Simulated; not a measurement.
**How the smallest direct gap on the k points sampled of AlN (model structure, Fm-3m, No. 225, 6 atoms in the cell; like a known high-pressure phase) moves with the method**

No measured value is used here.

| level (code) | value (eV) |
|---|---|
| LDA | 5.73 |
| PBEsol | 5.63 |
| r²SCAN | 6.45 |
| HSE06 | 7.18 |
| G0W0@PBEsol | ? |

Problem. Fill in the missing entries.

Solution. 
- G0W0@PBEsol, value (eV): 7.47

At these levels the smallest gap is indirect and lower: LDA 4.46, PBEsol 4.55, r²SCAN 5.47, HSE06 6.02, G0W0@PBEsol 6.55 eV. Computed values are for a static lattice.  G0W0@PBEsol: the correction to the complete basis was taken at k points off the band edges. Values are at the PBEsol cell. Cutoffs and k meshes differ between the levels. The program's density-functional and Hartree–Fock values are scalar-relativistic unless marked +SOC, with PAW data made under PBE.

A model structure was made by putting elements into a prototype or built by hand; it is no filed structure, need not be a known phase, and can be a saddle point held by its symmetry.
